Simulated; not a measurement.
End structure of a constructed model of the (111) surface of fcc Al, p(2x2) surface alloy, Ge on one Al site of the top plane (bottom of the slab: a bare face, its two planes held):

```xyz
24
Lattice="5.7162 0.0000 0.0000 -2.8581 4.9504 0.0000 0.0000 0.0000 28.0000" Properties=species:S:1:pos:R:3 pbc="T T T"
Al    -1.4290     4.1253     8.1667
Al     0.0000     1.6501     8.1667
Al     1.4290     4.1253     8.1667
Al     2.8581     1.6501     8.1667
Al     0.0000     3.3002    10.5003
Al     1.4290     0.8251    10.5003
Al     2.8581     3.3002    10.5003
Al     4.2871     0.8251    10.5003
Al     1.4268     2.4765    12.8288
Al     2.8581    -0.0026    12.8288
Al    -1.4268     2.4765    12.8288
Al     0.0000     0.0000    12.8162
Al     2.8581     1.6501    15.1754
Al     1.4328     4.1275    15.1814
Al     0.0000     1.6457    15.1814
Al    -1.4328     4.1275    15.1814
Al     4.2845     0.8266    17.5178
Al     2.8581     3.2972    17.5178
Al     1.4317     0.8266    17.5178
Al     0.0000     3.3002    17.4976
Ge     0.0000     0.0000    19.8985
Al    -1.4259     2.4770    19.8556
Al     2.8581    -0.0037    19.8556
Al     1.4259     2.4770    19.8556
```

Model: 24-atom slab, 11.7 Å thick at the start, 8x8x1 mesh, Fermi-Dirac 0.1 eV, dipole correction, 8 atoms held, the rest relaxed; start symmetry kept, larger cells not searched; no spin, no spin-orbit, no U. It is one candidate, not shown to be the stable structure of the face.

Estimate the work function of the top face that PBE run with an electronic-structure code returns for this input.

4.06 eV
